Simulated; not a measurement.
WO$_{3}$ under load (space group Pm-3m): band-edge transport data

Given:

```
WO3
1.0
    3.77493     0.00000     0.00000
    0.00000     3.77493     0.00000
    0.00000     0.00000     3.77493
W O
1 3
Direct
  0.00000   0.00000   0.00000
  0.00000   0.00000   0.50000
  0.50000   0.00000   0.00000
  0.00000   0.50000   0.00000
```

These are PBEsol with spin-orbit coupling, rigid bands (plane waves, PAW) values and carry that method's errors. Condition of this run: hydrostatic pressure 5 GPa (the target of the relaxation). How the cell was made: cell and atoms relaxed with PBEsol, then loaded as said.

The band gap is 0.42 eV and the electron conductivity mass (300 K, dilute) is 0.26 mₑ. The hole conductivity mass (300 K, dilute) is 1.95 mₑ and the effective density of states N_c (300 K) comes out as 7.5e18 cm⁻³. The effective density of states N_v (300 K) is 6.8e20 cm⁻³, the density-of-states mass, electrons comes out as 0.45 mₑ and the density-of-states mass, holes is 9.1 mₑ. The Seebeck coefficient, n-type 1e19 cm⁻³, 300 K is -217 μV/K and the best n-type power factor at 300 K for τ = 10 fs (best axis; densities from 1e16 to 1e21 cm⁻³ tried, whether or not they can be reached) comes out as 24 μW/(cm·K²) at 3e20 cm⁻³. The Seebeck coefficient, p-type 1e19 cm⁻³, 300 K comes out as 569 μV/K.

Rigid bands; masses and Seebeck coefficients take one relaxation time τ for all states and one kind of carrier; polarons and phonon drag are left out.

WO3 under load (space group Pm-3m) is not the form stable at room temperature and pressure; it is a metastable, high-pressure, high- or low-temperature or hypothetical form.
